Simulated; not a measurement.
rock salt NaI, (110) cell, strained to SrTe (held in plane at the lattice of SrTe): strain +2.91 and +2.91 % in plane, -2.04 % along the normal after relaxing.

```
CELL_PARAMETERS angstrom
      4.75176     0.00000     0.00000
      0.00000     6.72000     0.00000
      0.00000     0.00000     4.52336
ATOMIC_POSITIONS crystal
  Na 0.00000 0.00000 0.00000
  I  0.00000 0.50000 0.00000
  Na 0.50000 0.50000 0.50000
  I  0.50000 0.00000 0.50000
```

Values marked by level come from PBE (plane waves to 420 eV, PAW); r2SCAN (plane waves to 500 eV, PAW); PBE with spin-orbit coupling (plane waves to 420 eV, PAW); HSE06 (plane waves to 420 eV, PAW). Geometries and values that name no level are of the first. Values not marked SOC have no spin–orbit coupling; PBE gaps are too small against experiment. Its k-point mesh 7×5×7, Fermi–Dirac width 0.01 eV. HSE06 ran on meshes of its own (4×3×5); its edges and gaps are taken over the mesh and over extra points off it, mostly where PBE has its edges.

All levels ran on one geometry.

```tsv
level	mesh	gap (eV)	valence edge over the mean potential (eV)	conduction edge (eV)
PBE	7×5×7	3.38	-1.41	1.97
r2SCAN	7×5×7	4.13	-1.73	2.40
HSE06	4×3×5	(withheld)	(withheld)	(withheld)
PBE+SOC	7×5×7	3.08	-1.11	1.97
```

What belongs in the gaps?


- HSE06, gap (eV): 4.39
- HSE06, valence edge over the mean potential (eV): -2.10
- HSE06, conduction edge (eV): 2.28
